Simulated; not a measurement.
Starting structure for a constructed model of the (111) surface of fcc Ir, a pseudomorphic layer of Mg in the other hollow (bottom of the slab: a bare face, its two planes held).

```xyz
7
Lattice="2.7372 0.0000 0.0000 -1.3686 2.3705 0.0000 0.0000 0.0000 30.0000" Properties=species:S:1:pos:R:3 pbc="T T T"
Ir     0.0000     1.5803     8.1731
Ir     1.3686     0.7902    10.4081
Ir     0.0000     0.0000    12.6430
Ir     0.0000     1.5803    14.8779
Ir     1.3686     0.7902    17.1128
Ir     0.0000     0.0000    19.3477
Mg     1.3686     0.7902    21.8269
```

These are PBE (plane waves to 420 eV, PAW) values and carry that method's errors.

Set-up: 7 atoms, 13.7 Å thick at the start with caps and adatoms (thin: gaps and levels are the slab's own); mesh 16x16x1; 0.1 eV smearing; dipole correction on; 2 atoms held, the rest relaxed; start symmetry kept, larger cells not searched; no spin, no spin-orbit, no U. Held atoms (counted from 1): 1, 2.

Q: Which atoms move most when this structure relaxes, how far, and what energy is gained?

A: the energy falls by 0.073 eV. In PBE it is, or lies within 0.01 eV a 1x1 cell of, the lowest of the 2 structures of its composition computed so far; subsurface sites and larger cells were not tried. Moves over a fifth of the largest (Å, atoms counted from 1):

```
atom    Δx    Δy     Δz
----  ----  ----  -----
Mg7   0.00  0.00  -0.23
```

Path of the relaxation:

```
step  E − E_final (eV)  largest force component (eV/Å)
----  ----------------  ------------------------------
1                0.073                           0.617
2                0.015                           0.318
3                0.003                           0.109
4                0.000                           0.009
5                0.000                           0.009
```
